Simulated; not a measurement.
We look at the energy of one form of I over another. The value is E(A) − E(B), in meV per atom.

A: I (fcc, Fm-3m), 1 atom in the cell; this is a structure built by hand that this text hasn't matched to a measured one; metallic (partly filled levels) with PBE, k-point mesh 12×12×12 on the run's own vectors.
```
I
1.0
    0.00000     2.54117     2.54117
    2.54117     0.00000     2.54117
    2.54117     2.54117     0.00000
I
1
Direct
  0.00000   0.00000   0.00000
```

B: I (Cmce), 4 atoms in the cell, k-point mesh 8×8×4 on the run's own vectors.
```
I
1.0
    3.66879    -2.24238     0.00000
   -3.66879    -2.24238     0.00000
    0.00000     0.00000    -9.64988
I
4
Cartesian
  0.00000  -1.47526  -6.00620
  0.00000  -3.71765  -8.46862
  0.00000  -3.00950  -3.64368
  0.00000  -0.76712  -1.18126
```

Plane-wave PAW calculations with the program, its default PAW set, cutoff 420 eV, 500 eV for r2SCAN. The structures are at rest with PBE+D3(BJ); other levels are single points on them. Neutral cells; Fermi-Dirac smearing of at most 0.05 eV in the solids, energies taken to zero width. The lattices are those relaxed with PBE+D3(BJ), so at other levels the solids can be strained, which adds to the spread. A dispersion term (D3(BJ), or D4 for r2SCAN) was computed beside these levels and is taken off wherever the name lacks it. No zero-point or thermal terms. Spin-orbit coupling is left out. No phonons were computed, so the higher form may be unstable once its symmetry is let go.

### Question
What value does r2SCAN give?

### Answer
525 meV/atom for A less B, so I (Cmce) (B) lies lower.

### Question
List the value at the remaining levels and say how far they part.

### Answer
```tsv
Method	value (meV/atom)	less r2SCAN
PBE	457	-68
r2SCAN+D4	501	-24
```

The levels shown span 68 meV/atom, from PBE (457) to r2SCAN (525).
